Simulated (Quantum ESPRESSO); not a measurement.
Output of a Quantum ESPRESSO run (abridged):

```
     G-vector sticks info
     --------------------
     sticks:   dense  smooth     PW     G-vecs:    dense   smooth      PW
     Sum        1237    1003    283                63341    45195    6967

     bravais-lattice index     =            4
     lattice parameter (alat)  =       8.4888  a.u.
     unit-cell volume          =     948.9791 (a.u.)^3
     number of atoms/cell      =            6
     number of atomic types    =            3
     number of electrons       =       100.00
     number of Kohn-Sham states=           60
     kinetic-energy cutoff     =      50.0000  Ry
     charge density cutoff     =     250.0000  Ry
     scf convergence threshold =      1.0E-09
     mixing beta               =       0.5000
     number of iterations used =            8  plain     mixing
     Exchange-correlation= SLA  PW   PSX  PSC
                           (   1   4  10   8   0   0   0)

     crystal axes: (cart. coord. in units of alat)
               a(1) = (   1.000000   0.000000   0.000000 )
               a(2) = (  -0.500000   0.866025   0.000000 )
               a(3) = (   0.000000   0.000000   1.791401 )

     reciprocal axes: (cart. coord. in units 2 pi/alat)
               b(1) = (  1.000000  0.577350 -0.000000 )
               b(2) = (  0.000000  1.154701  0.000000 )
               b(3) = (  0.000000 -0.000000  0.558222 )

     ./la_pbesol_v1.uspp.F.UPF
     Pseudo is Ultrasoft + core correction, Zval = 11.0
     Using radial grid of  995 points,  8 beta functions with:
     Q(r) pseudized with  8 coefficients,  rinner =    1.700   1.700   1.700
                                                       1.700   1.700   1.700
                                                       1.700

     ./zn_pbesol_v1.uspp.F.UPF
     Pseudo is Ultrasoft, Zval = 20.0
     Using radial grid of  943 points,  6 beta functions with:
     Q(r) pseudized with  8 coefficients,  rinner =    1.100   1.100   1.100
                                                       1.100   1.100

     ./ga_pbesol_v1.4.uspp.F.UPF
     Pseudo is Ultrasoft + core correction, Zval = 19.0
     Using radial grid of  871 points,  6 beta functions with:
     Q(r) pseudized with  8 coefficients,  rinner =    1.250   1.250   1.250
                                                       1.250   1.250

     atomic species   valence    mass     pseudopotential
     La               11.00   138.90550     La( 1.00)
     Zn               20.00    65.38000     Zn( 1.00)
     Ga               19.00    69.72300     Ga( 1.00)

     24 Sym. Ops., with inversion, found (12 have fractional translation)

   Cartesian axes

     site n.     atom                  positions (alat units)
         1        La     tau(   1) = (   0.0000000   0.0000000   0.8957004  )
         2        La     tau(   2) = (   0.0000000   0.0000000   0.0000000  )
         3        Zn     tau(   3) = (  -0.0000000   0.5773503   1.3435506  )
         4        Zn     tau(   4) = (   0.5000000   0.2886751   0.4478502  )
         5        Ga     tau(   5) = (  -0.0000000   0.5773503   0.4478502  )
         6        Ga     tau(   6) = (   0.5000000   0.2886751   1.3435506  )

     number of k points=    14  Gaussian smearing, width (Ry)=  0.0073
                       cart. coord. in units 2pi/alat
        k(    1) = (   0.0000000   0.0000000   0.0000000), wk =   0.0185185
        k(    2) = (   0.0000000   0.0000000   0.1860741), wk =   0.0370370
        k(    3) = (   0.0000000   0.1924501   0.0000000), wk =   0.1111111
   [... 11 lines left out ...]

     Dense  grid:    63341 G-vectors     FFT dimensions: (  45,  45,  80)

     Smooth grid:    45195 G-vectors     FFT dimensions: (  40,  40,  72)

     Initial potential from superposition of free atoms

     starting charge      97.9410, renormalised to     100.0000

     negative rho (up, down):  1.574E-01 0.000E+00

     Self-consistent Calculation

     iteration #  1     ecut=    50.00 Ry     beta= 0.50
     Davidson diagonalization with overlap
     ethr =  1.00E-02,  avg # of iterations =  2.0

     total energy              =   -1920.01293162 Ry
     estimated scf accuracy    <      55.25568046 Ry

     iteration #  2     ecut=    50.00 Ry     beta= 0.50
     Davidson diagonalization with overlap
     ethr =  1.00E-02,  avg # of iterations =  5.0

     total energy              =   -1957.09907966 Ry
     estimated scf accuracy    <      60.85660284 Ry

     iteration #  3     ecut=    50.00 Ry     beta= 0.50
     Davidson diagonalization with overlap
     ethr =  1.00E-02,  avg # of iterations =  2.2

     negative rho (up, down):  5.820E-03 0.000E+00

     total energy              =   -1957.60730246 Ry
     estimated scf accuracy    <      12.10411240 Ry

   [... 11 blocks of this kind left out ...]

     iteration # 15     ecut=    50.00 Ry     beta= 0.50
     Davidson diagonalization with overlap
     ethr =  4.33E-11,  avg # of iterations =  5.6

     negative rho (up, down):  1.203E-01 0.000E+00

     total energy              =   -1957.08009498 Ry
     estimated scf accuracy    <          8.6E-09 Ry

     iteration # 16     ecut=    50.00 Ry     beta= 0.50
     Davidson diagonalization with overlap
     ethr =  8.58E-12,  avg # of iterations =  4.8

     negative rho (up, down):  1.203E-01 0.000E+00

     End of self-consistent calculation

          k = 0.0000 0.0000 0.0000 (  5699 PWs)   bands (ev):

  -114.4665-114.4665 -82.2791 -82.2789 -82.2669 -82.2669 -82.2668 -82.2668
   -68.7949 -68.7947 -68.7616 -68.7616 -68.7616 -68.7616 -21.3089 -21.2775
    -5.3525  -4.8951  -4.8951  -4.8396  -4.8396  -4.8200  -2.8157  -2.8157
   [... 5 lines left out ...]

          k = 0.0000 0.0000 0.1861 (  5680 PWs)   bands (ev):

  -114.4665-114.4665 -82.2790 -82.2789 -82.2669 -82.2669 -82.2668 -82.2668
   -68.7948 -68.7947 -68.7616 -68.7616 -68.7615 -68.7615 -21.3011 -21.2854
    -5.2279  -4.9624  -4.8814  -4.8814  -4.8536  -4.8536  -2.8121  -2.8121
   [... 5 lines left out ...]

   [... 12 blocks of this kind left out ...]

     the Fermi energy is    11.2511 ev

!    total energy              =   -1957.08009498 Ry
     estimated scf accuracy    <          2.7E-10 Ry
     smearing contrib. (-TS)   =      -0.00102976 Ry
     internal energy E=F+TS    =   -1957.07906522 Ry

     The total energy is F=E-TS. E is the sum of the following terms:
     one-electron contribution =   -1669.61619300 Ry
     hartree contribution      =     872.71714666 Ry
     xc contribution           =    -277.03506403 Ry
     ewald contribution        =    -883.14495485 Ry

     convergence has been achieved in  16 iterations

     negative rho (up, down):  1.203E-01 0.000E+00

     Forces acting on atoms (cartesian axes, Ry/au):

     atom    1 type  1   force =     0.00000000    0.00000000   -0.00000000
   [... zero for the other atoms too ...]

     Total force =     0.000000     Total SCF correction =     0.000000

     negative rho (up, down):  1.203E-01 0.000E+00
          total   stress  (Ry/bohr**3)                   (kbar)     P=      -27.03
  -0.00017122   0.00000000  -0.00000000          -25.19        0.00       -0.00
   0.00000000  -0.00017122   0.00000000            0.00      -25.19        0.00
   0.00000000   0.00000000  -0.00020871            0.00        0.00      -30.70

   JOB DONE.
```

Q: What input produced this log?

A: Other spellings and defaults could give the same log, and not every line can be read from it. The input that was run (DFT, PBEsol, plane waves, GBRV 1.5 ultrasoft (PBESOL) pseudopotentials):

```fortran
&CONTROL
 calculation = 'scf'
 prefix = 'pwscf'
 outdir = './work'
 pseudo_dir = './'
 tprnfor = .true.
 tstress = .true.
/
&SYSTEM
 ibrav = 4
 celldm(1) = 8.48876305
 celldm(3) = 1.7914008446
 nat = 6
 ntyp = 3
 ecutwfc = 50
 ecutrho = 250
 occupations = 'smearing'
 smearing = 'gauss'
 degauss = 0.0073499
/
&ELECTRONS
 conv_thr = 1.0d-9
 mixing_beta = 0.5
/
ATOMIC_SPECIES
La   138.9055  la_pbesol_v1.uspp.F.UPF
Zn    65.3800  zn_pbesol_v1.uspp.F.UPF
Ga    69.7230  ga_pbesol_v1.4.uspp.F.UPF
ATOMIC_POSITIONS {crystal}
La    0.00000000    0.00000000    0.50000000
La    0.00000000    0.00000000    0.00000000
Zn    0.33333333    0.66666667    0.75000000
Zn    0.66666667    0.33333333    0.25000000
Ga    0.33333333    0.66666667    0.25000000
Ga    0.66666667    0.33333333    0.75000000
K_POINTS {automatic}
6 6 3  0 0 0
```

The starting cell comes from a database of computed structures (which also holds hypothetical and non-ambient phases and stackings), without a prior relaxation at this level.
